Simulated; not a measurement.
## Point defects in Ag

The parent structure is an 8-atom supercell of Ag in the fcc (Cu type) structure (space group Fm-3m, No. 225; a = 4.055 Å) at its relaxed geometry.

One neutral defect a cell, atoms relaxed at fixed cell.

Level of theory: PBEsol, no spin-orbit coupling, earlier PAW set.

```csv
variant,largest displacement of a host atom from its site in the perfect cell,pressure
perfect supercell,–,-0.1 GPa
Li interstitial (started 2.03 Å from the nearest host atom),0.12 Å,14.3 GPa
Co on a Ag site,0.00 Å,-4.3 GPa
"Ag vacancy, symmetric start",0.00 Å,-3.8 GPa
Ag interstitial (started 1.72 Å from the nearest host atom),0.62 Å,45.5 GPa
Zn on a Ag site,0.00 Å,-2.1 GPa
```

The Co cell was run spin-polarised, starting from a moment on Co, and the others without spin. Other magnetic orders of the Co cell were not ruled out. In so small a cell the defect repeats every few ångströms: this is an ordered compound, not a dilute defect. Around a vacancy or a substituted atom, every host atom here lies midway between two images of the defect, so symmetry holds it in place: the 0.00 Å comes from the cell and doesn't show that the neighbours of a dilute defect stay put. Defects with a symmetric start kept the site's symmetry and may sit on a saddle; the others started slightly shaken.
